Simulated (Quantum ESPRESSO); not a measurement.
Input and output of a self-consistent single point for HfRu (Pm-3m, 2 atoms in the cell) (Quantum ESPRESSO).

Method of the run: LDA (PZ), GBRV 1.5 ultrasoft (LDA) pseudopotentials (plane waves; Quantum ESPRESSO 7.5).

```yaml
crystal:
  lattice:
    - [3.19191, 0.00000, 0.00000]
    - [0.00000, 3.19191, 0.00000]
    - [0.00000, 0.00000, 3.19191]
  atoms:
    - { symbol: Hf, position: [0.00000, 0.00000, 0.00000] }
    - { symbol: Ru, position: [0.50000, 0.50000, 0.50000] }
```

Reference input (self-consistent single point, DFT, LDA (PZ), plane waves, GBRV 1.5 ultrasoft (LDA) pseudopotentials): ecutwfc = 40 Ry; ecutrho = 320 Ry; occupations = smearing; smearing = fd; degauss = 0.0036749 Ry; potentials = {Hf: hf_lda_v1.uspp.F.UPF, Ru: ru_lda_v1.2.uspp.F.UPF}; K_POINTS = automatic 14 14 14 0 0 0; conv_thr = 1e-09 Ry; mixing_beta = 0.5. This run's input differs from it in these lines:

```diff
@@ -21,2 +21,3 @@
    mixing_beta = 0.5,
+   tqr = .true.,
 /
```

Output, abridged:

```
     Self-consistent Calculation

     iteration #  1     ecut=    40.00 Ry     beta= 0.50

     negative rho (up, down):  1.881E-01 0.000E+00

     total energy              =    -350.36668813 Ry
     estimated scf accuracy    <       7.56524689 Ry

     iteration #  2     ecut=    40.00 Ry     beta= 0.50

     negative rho (up, down):  1.846E-01 0.000E+00

     total energy              =    -352.09595610 Ry
     estimated scf accuracy    <       8.12900170 Ry

     iteration #  3     ecut=    40.00 Ry     beta= 0.50

     negative rho (up, down):  1.835E-01 0.000E+00

     total energy              =    -353.06608995 Ry
     estimated scf accuracy    <       0.15516722 Ry

   [... 10 blocks of this kind left out ...]

     iteration # 14     ecut=    40.00 Ry     beta= 0.50

     negative rho (up, down):  1.856E-01 0.000E+00

     total energy              =    -353.13340306 Ry
     estimated scf accuracy    <          1.8E-09 Ry

     iteration # 15     ecut=    40.00 Ry     beta= 0.50

     negative rho (up, down):  1.856E-01 0.000E+00
     End of self-consistent calculation

     Number of k-points >= 100: set verbosity='high' to print the bands.

     the Fermi energy is    20.0376 ev

!    total energy              =    -353.13340306 Ry
     estimated scf accuracy    <          3.5E-10 Ry
     smearing contrib. (-TS)   =      -0.00032555 Ry
     internal energy E=F+TS    =    -353.13307751 Ry

     convergence has been achieved in  15 iterations

     negative rho (up, down):  1.856E-01 0.000E+00

     Forces acting on atoms (cartesian axes, Ry/au):

     atom    1 type  1   force =     0.00000000    0.00000000    0.00000000
     atom    2 type  2   force =     0.00000000    0.00000000    0.00000000

     Total force =     0.000000     Total SCF correction =     0.000000

     negative rho (up, down):  1.856E-01 0.000E+00
          total   stress  (Ry/bohr**3)                   (kbar)     P=      -10.06
  -0.00006840   0.00000000   0.00000000          -10.06        0.00        0.00
   0.00000000  -0.00006840   0.00000000            0.00      -10.06        0.00
   0.00000000   0.00000000  -0.00006840            0.00        0.00      -10.06

   JOB DONE.
```

The run converged in 15 iterations. Against the reference run the free energy stays essentially unchanged (within 1 meV/atom) and the pressure goes from -2.83 to -1.01 GPa. This shift is a numerical error of treating the augmentation charges in real space (`tqr`), not a physical change: the code warned that the integrated real-space augmentation charge was too different from its target. An unchanged energy doesn't show that the stress is sound.

The starting cell comes from a database of computed structures (which also holds hypothetical and non-ambient phases and stackings), without a prior relaxation at this level. Its lattice was rescaled by a random factor within 2.5 % of one. Spin polarisation is off.

Cost on one core of a shared machine: roughly 60 s.
